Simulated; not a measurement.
Consider Li2Se in the anti-fluorite structure (space group Fm-3m, No. 225).

```xyz
3
Lattice="0.0000 2.9724 2.9724 2.9724 0.0000 2.9724 2.9724 2.9724 0.0000" Properties=species:S:1:pos:R:3 pbc="T T T"
Li     1.4862     1.4862     1.4862
Li     4.4586     4.4586     4.4586
Se     0.0000     0.0000     0.0000
```

Cartesian axes are those of the cell as printed.

Method: PBEsol, spin-orbit coupling left out.

One thing is altered: uniaxial strain ε_zz = −1.50 %, all other strain components held at zero, atoms relaxed at fixed cell.

### Question
Predict the stress tensor and what it implies for the stiffness.

### Answer
Stress of the strained cell less that of the base (GPa, compression positive):
```
   0.29    0.00    0.00
   0.00    0.29    0.00
   0.00    0.00    1.05
```

Then −Δσ_ii/ε with ε = -0.0150 gives secant stiffness values (nonlinear terms included at this strain): C33 ≈ 70 GPa, C13 ≈ 20 GPa and C23 ≈ 20 GPa.

No phonon test of stability was made.
